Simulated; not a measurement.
Alloy series in hypothetical Fm-3m MoTe2

Base system: MoTe₂ (space group Fm-3m, No. 225; a hypothetical phase, not in the database extracts checked).

```
MoTe2
1.0
    0.00000     3.28051     3.28051
    3.28051     0.00000     3.28051
    3.28051     3.28051     0.00000
Mo Te
1 2
Direct
  0.00000   0.00000   0.00000
  0.25000   0.25000   0.25000
  0.75000   0.75000   0.75000
```

The other end (x = 1) is MoS2 in the fluorite structure (space group Fm-3m, No. 225; ferromagnetic; a hypothetical phase, not in the database extracts checked): 16.71 Å³/atom, gap zero; this end may not be an ambient phase.

S replaces a fraction x of Te; each row is one arrangement (x, atoms in the cell, starting space group or random), fully relaxed.

Computed with PBEsol, spin-orbit coupling left out, earlier PAW set.

Notes on the quantities. mixing energy: to 0.01 eV only: unlike meshes or grids; against an end that may be hypothetical; deviation of the volume from the linear: Vegard-type) interpolation.

```csv
variant,shortest interatomic distance,mixing energy,deviation of the volume from the linear
base,2.841 Å,–,–
"x(S) = 0.5, 6 atoms, R-3m (arrangement B)",2.436 Å,+0.02 eV/atom,+5.0 %
"x(S) = 0.5, 6 atoms, R-3m (arrangement A)",2.364 Å,-0.16 eV/atom,+10.7 %
"x(S) = 0.75, 6 atoms, R3m",2.379 Å,___,___
"x(S) = 0.75, 6 atoms, P-4m2",2.463 Å,+0.07 eV/atom,-2.0 %
```

Question: What belongs in the blanks?

Answer: 
- x(S) = 0.75, 6 atoms, R3m, mixing energy: -0.07 eV/atom
- x(S) = 0.75, 6 atoms, R3m, deviation of the volume from the linear: +0.9 %

Other magnetic orders, which the real material may have, were not ruled out. These are small ordered cells, not random alloys; other orderings at the same x differ. With Te present, leaving out spin-orbit coupling can change the band edges. No phonon test of stability was made. Starting moments died away, wholly or in part, for x(S) = 0.5, 6 atoms, R-3m; another magnetic solution may exist. Spin-polarised in the final run: MoTeS in arrangement B and MoS2; the other runs, arrangement A among them, are not. MoTe2, MoTeS and Mo2TeS3 have a high density of states at the Fermi level and may be magnetic at this level. In both arrangements at x(S) = 0.5 the cell changed shape so far that it is another structure; at x(S) = 0.75, R3m, it also stretched strongly along the threefold axis. The zero or small gap of Mo2TeS3 can change with the level of theory.
